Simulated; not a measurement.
Starting structure for OH on the 1x1 (100) surface of fcc Cu, one in a 1x1 cell, started at the site 'bridge Cu-Cu (span 2.6 Å)'.

```xyz
6
Lattice="2.5668 0.0000 0.0000 0.0000 2.5668 0.0000 0.0000 0.0000 24.5000" Properties=species:S:1:pos:R:3 pbc="T T T"
Cu     1.2834     1.2834     9.5761
Cu     0.0000     0.0000    11.3366
Cu     1.2834     1.2834    13.1634
Cu     0.0000     0.0000    14.9239
O      0.0000     1.2834    16.4639
H      0.5500     1.2834    17.2639
```

Computed with PBE (plane waves to 420 eV, PAW).

Model: 6-atom slab, 5.3 Å thick at the start under the adsorbate (thin: gaps and levels are the slab's own), 12x12x1 mesh, Fermi-Dirac 0.1 eV, dipole correction, 2 atoms held, the rest relaxed; start symmetry kept, larger cells not searched; spin-polarised, no spin-orbit, no U, no dispersion correction. Held atoms (counted from 1): 1, 2.

Q: Which atoms move most when this structure relaxes, how far, and what energy is gained?

A: the energy falls by 0.46 eV. The run ends with a moment of 0.0 μB a cell. At the end it is bonded to 2 Cu. In PBE it is, or lies within 0.03 eV of, the lowest of the starts that converged. Moves over a fifth of the largest (Å, atoms counted from 1):

```json
[
 {"atom": "H6", "Δx": "0.36", "Δy": "0.00", "Δz": "-0.41"}
]
```

Path of the relaxation:

```tsv
step	E − E_final (eV)	largest force component (eV/Å)
1	0.460	1.177
2	0.192	1.379
3	0.014	0.413
4	0.003	0.164
5	0.000	0.040
6	0.000	0.033
7	0.000	0.006
```
